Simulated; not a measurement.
**ZnS under a change: biaxial strain +1.50 %, plane normal [001], relaxed out of plane**

Base system: ZnS in the zinc blende structure (space group F-43m, No. 216; a = 5.443 Å). Axes: x, y, z lie along the cube axes.

One thing is altered: tensile biaxial strain of 1.50 % in the plane normal to [001], as in epitaxy on a mismatched substrate; the out-of-plane cell vector and the atoms relax.

The values are results of PBE, no spin-orbit coupling, not measurements. Settings: 10×10×10 k-points, 0.05 eV Fermi–Dirac smearing.

| quantity | base | changed | shift |
|---|---|---|---|
| volume per atom | 20.16 Å³ | 20.41 Å³ | +0.25 Å³ |
| space group | F-43m (No. 216) | I-4m2 (No. 119) | – |
| shortest interatomic distance | 2.357 Å | 2.367 Å | +0.010 Å |
| energy relative to the base (free energy F) | 0 meV/atom | +2.4 meV/atom | +2.4 meV/atom |
| pressure (mean of the normal stresses, compression positive) | 0.01 GPa | -0.84 GPa | -0.85 GPa |
| band gap | 2.02 eV | 1.89 eV | -0.125 eV |
| gap character | direct at Γ | direct at Γ | – |
| electron mass | 0.17 mₑ (at Γ) | 0.16 mₑ (at Γ) | – |
| valence-band top at Γ (three highest levels, from the VBM) | 0.00, 0.00, 0.00 eV | 0.00, -0.10, -0.10 eV | – |
| valley order (the lowest conduction-band minima on the path, energy above the VBM, named in the base's zone) | Γ 2.02 eV; L along ⟨111⟩ 3.26 eV; X along ⟨100⟩ 3.45 eV | Γ 1.89 eV; L along [1-1-1] 3.16 eV; X along [001] 3.31 eV | – |
| out-of-plane strain | – | -1.74 % | – |
| ratio −ε⊥/ε∥ | – | 1.16 | – |
| mean in-plane stress (compression positive) | – | -1.3 GPa | – |

Masses are band curvatures over ±0.01 Å⁻¹ around the edge. No phonon test of stability was made. k-point labels follow each cell's own Brillouin zone.
